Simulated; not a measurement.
## GaSe (R3m, No. 160, 4 atoms in the cell; start mp-11342; a measured phase of this formula has another space group)

The numbers are results of PBEsol+SOC (PAW), not measurements.

Settings: plane-wave cutoff 520 eV, 10×10×10 k mesh, Fermi–Dirac smearing 0.01 eV, PAW data made under PBE.

Cell (relaxed with PBE-D3(BJ)):

```cif
data_Ga2Se2
_chemical_formula_sum 'Ga2 Se2'
_space_group_name_H-M_alt 'P 1'
_space_group_IT_number 1
_cell_length_a 8.22795
_cell_length_b 8.22795
_cell_length_c 8.22795
_cell_angle_alpha 26.505
_cell_angle_beta 26.505
_cell_angle_gamma 26.505
loop_
_space_group_symop_operation_xyz
  'x, y, z'
loop_
_atom_site_label
_atom_site_type_symbol
_atom_site_fract_x
_atom_site_fract_y
_atom_site_fract_z
_atom_site_occupancy
Ga1 Ga 0.05151 0.05151 0.05151 1
Ga2 Ga 0.94886 0.94886 0.94886 1
Se1 Se 0.76753 0.76753 0.76753 1
Se2 Se 0.56608 0.56608 0.56608 1
```

For GaSe (R3m, No. 160, 4 atoms in the cell; start mp-11342; a measured phase of this formula has another space group), the band gap comes out as 0.68 eV (direct). The direct gap at Γ is 3.01 eV.

Note: cell and atoms aren't relaxed at this level (pressure -0.8 GPa); the level has no dispersion term, but the spacing of the layers is held at that of the PBE-D3(BJ) relaxation.

Computed values are for the static lattice.

The result took around 3 core-minutes (rough).

A start named mp-… is a Materials Project structure, which need not be a measured phase.
